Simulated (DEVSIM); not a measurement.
System: Ru/ZrO2/p-Ge capacitor, at 400 K.

```
layer (left to right)  material  thickness (nm)  Na (cm⁻³)
---------------------  --------  --------------  ---------
1                          ZrO2            21.0          -
2                            Ge            9100     4.3e15
```

Metal gate on the left, work function 4.7 eV. Fixed charge at the semiconductor interface 0 cm⁻² (in units of +e); interface traps 1e11 cm⁻² eV⁻¹, uniform in energy, neutral level at 0.3 of the gap above the valence band.

Constants are typed, rounded textbook-type inputs, not results; the design itself was drawn at random and stands for no fabricated device. Values at 300 K; Nc and Nv go as T^1.5, mobilities as T to minus their exponent, the gap by Varshni's rule with the affinity fixed.

```tsv
parameter	ZrO2	Ge
gap (eV)	5.7	0.664
affinity (eV)	2.6	4
permittivity	25	16
Nc (cm⁻³)	-	1.04e19
Nv (cm⁻³)	-	6e18
Varshni α (eV/K)	-	0.000477
Varshni β (K)	-	235
```

Model (solved in DEVSIM): 1D Poisson equation in equilibrium, Boltzmann statistics, complete ionisation; no quantum confinement or tunnelling. Metal contacts follow the ideal Schottky-Mott rule: no Fermi-level pinning, no interface dipoles.

Task: Tabulate band edges, carrier densities and field at 0.45 V on the gate.

Result: Energies count from the Fermi level of the right contact; mesh points crowd at the junctions.

| x (μm) | Ec (eV) | Ev (eV) | n (cm⁻³) | p (cm⁻³) | field (V/cm) |
|---|---|---|---|---|---|
| 0.000 | 1.650 | -4.050 | < 1e2 | < 1e2 | 7900 |
| 0.001731 | 1.651 | -4.049 | < 1e2 | < 1e2 | 7900 |
| 0.005542 | 1.654 | -4.046 | < 1e2 | < 1e2 | 7900 |
| 0.01330 | 1.661 | -4.039 | < 1e2 | < 1e2 | 7900 |
| 0.01935 | 1.665 | -4.035 | < 1e2 | < 1e2 | 7900 |
| 0.02100 | 0.267 | -0.357 | 7.0e15 | 2.9e14 | 10000 |
| 0.02284 | 0.269 | -0.355 | 6.6e15 | 3.1e14 | 10000 |
| 0.03034 | 0.276 | -0.348 | 5.3e15 | 3.8e14 | 9400 |
| 0.04607 | 0.290 | -0.334 | 3.6e15 | 5.6e14 | 8000 |
| 0.08759 | 0.317 | -0.307 | 1.6e15 | 1.2e15 | 5200 |
| 0.1948 | 0.350 | -0.274 | 6.2e14 | 3.2e15 | 1600 |
| 0.6331 | 0.363 | -0.261 | 4.3e14 | 4.7e15 | ≈ 0 |
| 1.604 | 0.363 | -0.261 | 4.3e14 | 4.7e15 | ≈ 0 |
| 3.976 | 0.363 | -0.261 | 4.3e14 | 4.7e15 | ≈ 0 |
| 7.584 | 0.363 | -0.261 | 4.3e14 | 4.7e15 | ≈ 0 |
| 8.527 | 0.363 | -0.261 | 4.3e14 | 4.7e15 | ≈ 0 |
| 8.892 | 0.363 | -0.261 | 4.3e14 | 4.7e15 | ≈ 0 |
| 9.033 | 0.363 | -0.261 | 4.3e14 | 4.7e15 | ≈ 0 |
| 9.097 | 0.363 | -0.261 | 4.3e14 | 4.7e15 | ≈ 0 |
| 9.112 | 0.363 | -0.261 | 4.3e14 | 4.7e15 | ≈ 0 |
| 9.118 | 0.363 | -0.261 | 4.3e14 | 4.7e15 | ≈ 0 |
| 9.121 | 0.363 | -0.261 | 4.3e14 | 4.7e15 | ≈ 0 |
